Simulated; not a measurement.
The reference is AlP in the zinc blende structure (space group F-43m, No. 216; a = 5.479 Å). Axes: x, y, z lie along the cube axes.

Now apply this change: biaxial strain +0.78 %, plane normal [111], relaxed out of plane (Cartesian); in-plane vectors clamped, the third vector and the atoms free.

Levels (PAW): r2SCAN (500 eV, no spin-orbit coupling); HSE06+SOC (420 eV, noncollinear with spin-orbit coupling).

The geometry is relaxed with r2SCAN.

- r2SCAN lowest conduction level above the VBM at special points: F 1.88 eV; S₂ 2.79 eV; S₀ 2.79 eV; Γ 3.72 eV
- r2SCAN valence-band top at Γ: 0.00, -0.09, -0.09 eV

With HSE06+SOC at the same geometry, the lowest conduction level above the VBM at special points changes from F 1.88 eV; S₂ 2.79 eV; S₀ 2.79 eV; Γ 3.72 eV to F 2.23 eV; S₂ 3.17 eV; S₀ 3.17 eV; Γ 3.97 eV; the valence-band top at Γ (three highest Kramers pairs, from the VBM) goes from 0.00, -0.09, -0.09 eV to 0.00, -0.08, -0.13 eV.

Single points use the geometry relaxed with r2SCAN. The hybrid gap comes from the SCF mesh plus the semilocal run's edge points and a few special points and is an upper bound. Differences between runs with and without spin-orbit coupling are approximate. The levels and masses belong to the bands next to the band gap. No phonon test of stability was made. Labels are those of the standard path for the cell's own space group.
